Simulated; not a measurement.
SnO$_{2}$ under load (space group P4_2/mnm), r2SCAN, rigid bands. Condition of this run: uniaxial stress along c of 2 GPa (compression positive) (the target of the relaxation). Band gap 1.73 eV, N_c = 2.41e18 cm⁻³ and N_v = 4.72e19 cm⁻³ at 300 K, conductivity masses along x (a = (4.78, 0.00, 0.00) Å; b = (0.00, 4.78, 0.00) Å; c = (0.00, 0.00, 3.19) Å) of 0.238 mₑ (electrons) and 1.45 mₑ (holes). Take k_BT = 0.02585 eV.

**Question.** A film of it is 5 nm thick, with its normal along the direction named. Estimate the confinement energies in an infinite well.

**Answer.** ħ²π²/(2m t²) = 0.376 eV·nm²/(m/mₑ × t²) gives 63.2 meV for electrons and 10.4 meV for holes, so the gap would widen to about 1.80 eV. Finite barriers and nonparabolic bands lower this, and with several valleys or bands the heaviest mass along the normal sets the lowest level, not this average.

**Question.** Find the intrinsic carrier density and the intrinsic Fermi level.

**Answer.** n_i = √(N_c N_v) exp(−E_g/2k_BT) = 1.07e19 × exp(−33.46) = 3.1e4 cm⁻³. The level lies (k_BT/2) ln(N_v/N_c) = 38 meV from mid-gap (positive towards the conduction band). Each 0.1 eV added to the gap lowers n_i by a factor of 6.9.

**Question.** What built-in voltage has an abrupt junction with N_A = 1e16 and N_D = 1e17 cm⁻³, all dopants ionised?

**Answer.** V_bi = E_g/e − (k_BT/e) ln(N_c N_v/(N_A N_D)) = 1.73 − 0.02585 × 11.64 = 1.43 V, for the computed gap.

Rigid bands with the computed gap; masses take one relaxation time for all states. Spin-orbit coupling is left out; where it splits the top of the valence band, N_v and the p-type Seebeck coefficient come out somewhat high without it. Geometry: cell and atoms relaxed with PBEsol.
